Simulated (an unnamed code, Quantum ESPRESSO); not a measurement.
An unnamed-code input for a self-consistent single point of SrCl2 (Fm-3m, 3 atoms in the cell) (DFT, LDA (PW92), plane waves, PAW files made with PBE):

Unnamed-code input:
```yaml
crystal:
  lattice:
    - [0.000000, 3.429750, 3.429750]
    - [3.429750, 0.000000, 3.429750]
    - [3.429750, 3.429750, 0.000000]
  atoms:
    - { symbol: Sr, position: [0.000000, 0.000000, 0.000000] }
    - { symbol: Cl, position: [0.750000, 0.750000, 0.750000] }
    - { symbol: Cl, position: [0.250000, 0.250000, 0.250000] }
basis:
  ecutwfc: 420.0
kpoints:
  mp_grid: { grid: [8, 8, 8] }
hamiltonian:
  xc: lda
  pseudopotentials: { paw: { folder: ./paw }, kind: paw }
scf:
  occupations: { method: fermi_dirac, width: 0.01 }
output:
  forces: true
  eigenvalues: true
  stress: true
```

Question: Translate this input to Quantum ESPRESSO.

Answer: One input that does it (others would too):

```fortran
&control
 calculation = 'scf',
 prefix = 'pwscf',
 outdir = './out',
 pseudo_dir = './',
 tprnfor = .true.,
 tstress = .true.,
/
&system
 ibrav = 2,
 A = 6.8595000000,
 nat = 3,
 ntyp = 2,
 ecutwfc = 40,
 ecutrho = 200,
 occupations = 'smearing',
 smearing = 'fermi-dirac',
 degauss = 0.000734986,
/
&electrons
 conv_thr = 1e-10,
 mixing_beta = 0.5,
/
ATOMIC_SPECIES
Sr    87.6200  sr_lda_v1.uspp.F.UPF
Cl    35.4500  cl_lda_v1.4.uspp.F.UPF
ATOMIC_POSITIONS angstrom
Sr    0.0000000000    0.0000000000    0.0000000000
Cl   -5.1446250000    5.1446250000    5.1446250000
Cl   -1.7148750000    1.7148750000    1.7148750000
K_POINTS automatic
8 8 8  0 0 0
```

Basis settings and potentials, where a program has them, do not carry over. This input uses DFT, LDA (PZ), plane waves, GBRV 1.5 ultrasoft (LDA) pseudopotentials. LDA parametrisations can differ slightly between programs. Both were run: pressure -1.09 GPa in the unnamed code and -1.11 in Quantum ESPRESSO; gap on the mesh 5.075 eV in the unnamed code and 5.071 in Quantum ESPRESSO. The unnamed code's pressure is the one without its finite-basis correction.

On the unnamed code: the starting cell comes from a database of computed structures (which also holds hypothetical and non-ambient phases and stackings), without a prior relaxation at this level. For this run, on top of that: lattice scaled by 0.98.

On Quantum ESPRESSO: the starting cell comes from a database of computed structures (which also holds hypothetical and non-ambient phases and stackings), without a prior relaxation at this level. For this run, on top of that: lattice scaled by 0.98.
